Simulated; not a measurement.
Functionals compared on SiH3 on the (0001) surface of wurtzite GaN (2x2 N adatom at H3; a constructed slab, bottom: 3 H on 4 bottom sites), one in a cell of 36 Å², started at the site 'over Ga at depth 1.1 Å', in the program (plane waves, PAW). The structure was relaxed with PBE; the other rows are single points on it, each with its references at the same level. Cutoff 420 eV (500 eV for r2SCAN). The points keep PBE's geometry, so the relaxation of a polaron and the settling of charge on one site are left out.

Host crystal: wurtzite GaN, with a band gap (PBE, scalar-relativistic without spin-orbit coupling).

Slab: 48 atoms, 13.4 Å thick at the start with caps and adatoms under the adsorbate (thin: gaps and levels are the slab's own); k 4x4x1, smearing 0.01 eV, dipole-corrected; 23 atoms held, the rest relaxed; no symmetry held; spin-polarised, no spin-orbit, no U, no dispersion correction. The slab shows no gap over 0.04 eV on its mesh. The starting moment vanished. At the end it is bonded to N. In PBE it is, or lies within 0.03 eV of, the lowest of the starts that converged. These notes are the PBE run's. r2SCAN: The program's check for a lower electronic state was not made. Adsorption energies are against SiH4(g) − ½ H2(g). A negative adsorption energy means that the adsorbate is more stable on the surface than in its reference.

```tsv
functional	adsorption energy (eV)
PBE	-1.75
RPBE	-1.55
r2SCAN	…
```

Task: Some entries are withheld; supply them.

Result: 
- r2SCAN, adsorption energy (eV): -1.88

The program is a code for electronic structure.
